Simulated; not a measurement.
Band offsets of GaN less MgO at a (001) junction, both in the rock salt type (GaN held in this type, which need not be the stable form) on the lattice of MgO, plain interfaces, from a 6/6 superlattice relaxed at PBE. Every level ran on that geometry; hybrids on coarser meshes.

Levels used, each named beside its values: PBE (plane waves to 420 eV, PAW); HSE06 (plane waves to 420 eV, PAW). Geometries and values that name no level are of the first. No spin–orbit coupling; PBE gaps are too small against experiment. Its k-point mesh 8×8×1, Fermi–Dirac width 0.01 eV. HSE06 ran on meshes of its own (7×7×5, 6×6×1); its edges and gaps are taken over the mesh and over extra points off it, mostly where PBE has its edges.

```
level                     valence offset (eV)  conduction offset (eV)  alignment
------------------------  -------------------  ----------------------  ---------
PBE                                     +1.97                   -2.09     type I
HSE06 edges, PBE line-up                  [?]                     [?]        [?]
HSE06                                     [?]                     [?]          –
```

Fill in the missing entries.


- HSE06 edges, PBE line-up, valence offset (eV): +2.46
- HSE06 edges, PBE line-up, conduction offset (eV): -2.10
- HSE06 edges, PBE line-up, alignment: type I
- HSE06, valence offset (eV): +2.35
- HSE06, conduction offset (eV): -2.20

Against the last row, PBE's valence offset differs by -0.38 eV and its conduction offset by +0.11 eV (PBE less that row).
